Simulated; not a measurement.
Base system: Fe3Ge (space group P6_3/mmc, No. 194; a = 5.056 Å, c = 4.141 Å; ferromagnetic). Axes: x lies along a and z along c of the hexagonal cell.

Method: PBEsol, no spin-orbit coupling.

Before the change:

* **Shortest interatomic distance**: 2.466 Å

The change: a pure shear with ε_xz = ε_zx = -0.0089, atoms relaxed at fixed cell.

Predict the new shortest interatomic distance.

The shortest interatomic distance stays essentially unchanged (2.466 Å against 2.465 Å).

Predict the new energy relative to the base.

The energy increases by 0.7 meV/atom.

The magnetic state is the one reached from the starting moments; the real material's order can differ, and small cells can't hold many antiferromagnetic ones. Without a gap, meshes like the base's 11×11×11 leave anisotropic stresses uncertain by several tenths of a GPa, and small strain energies with them. The cells carry an imposed strain or load. Whether these cells are dynamically stable was not tested.
